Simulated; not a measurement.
Consider WS₂ (space group R3m, No. 160; a = 3.172 Å, c = 18.725 Å (hexagonal axes); layered, stacked along the Cartesian z axis).

Calculations: r2SCAN+rVV10, scalar-relativistic without spin-orbit coupling, earlier PAW set.

One change was made to it. Results:

The band gap becomes zero (base: 1.16 eV); the c/a ratio grows by 1.347, from 5.903 to 7.250; the density increases by 13.89 g/cm³, from 7.57 g/cm³ to 21.46 g/cm³.

**Question.** What was done to the base?
A. S → Os
B. W → Re
C. S → Si

**Answer.** A, S → Os. For comparison, the c/a ratio in the other runs: W → Re gives 5.492; S → Si gives 6.089.

The magnetic state is the one reached from the starting moments; the real material's order can differ, and small cells can't hold many antiferromagnetic ones. Spin-orbit coupling, missing from the scalar runs, can matter with W. No phonon test of stability was made. As relaxed here, Os2W, ReS2 and WSi2 are hypothetical phases, not in the database extracts checked. Spin-polarised in the final run: ReS2; the other runs are not. Os2W and WSi2 both left the parent's layered structure on relaxing: they collapsed into close-packed arrangements in which each atom has 12 near neighbours.
